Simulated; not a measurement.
## 4 layers of PbI2, started at parallel, no shift (PbI2 octahedral (1T); facing atoms over hollows or bridges)

These are PBE+D3(BJ) (plane waves to 420 eV, PAW) values and carry that method's errors. Spin–orbit coupling is left out; with elements this heavy it can move edges by tenths of an eV. Its k-point mesh 9×9×1, Fermi–Dirac width 0.01 eV. A dipole correction is on.

```
Quantity                                                                            Value
---------------------------------------------------------------------  ------------------
gap between facing atomic planes                                       3.20, 3.21, 3.20 Å
step of the vacuum level across the stack (top less bottom)                       0.00 eV
PBE gap over the mesh and listed points off it                            2.28 eV, direct
valence and conduction edges under the vacuum level of the lower face    6.13 and 3.84 eV
```

```yaml
crystal:
  lattice:
    - [4.55003, 0.00000, 0.00000]
    - [-2.27502, 3.94044, 0.00000]
    - [0.00000, 0.00000, 42.26000]
  atoms:
    - { symbol: I, position: [0.66667, 0.33333, 0.20666] }
    - { symbol: Pb, position: [0.00000, 0.00000, 0.25171] }
    - { symbol: I, position: [0.33333, 0.66667, 0.29661] }
    - { symbol: I, position: [0.66667, 0.33333, 0.37230] }
    - { symbol: Pb, position: [0.00000, 0.00000, 0.41714] }
    - { symbol: I, position: [0.33333, 0.66667, 0.46196] }
    - { symbol: I, position: [0.66667, 0.33333, 0.53804] }
    - { symbol: Pb, position: [0.00000, 0.00000, 0.58286] }
    - { symbol: I, position: [0.33333, 0.66667, 0.62770] }
    - { symbol: I, position: [0.66667, 0.33333, 0.70339] }
    - { symbol: Pb, position: [0.00000, 0.00000, 0.74829] }
    - { symbol: I, position: [0.33333, 0.66667, 0.79334] }
```
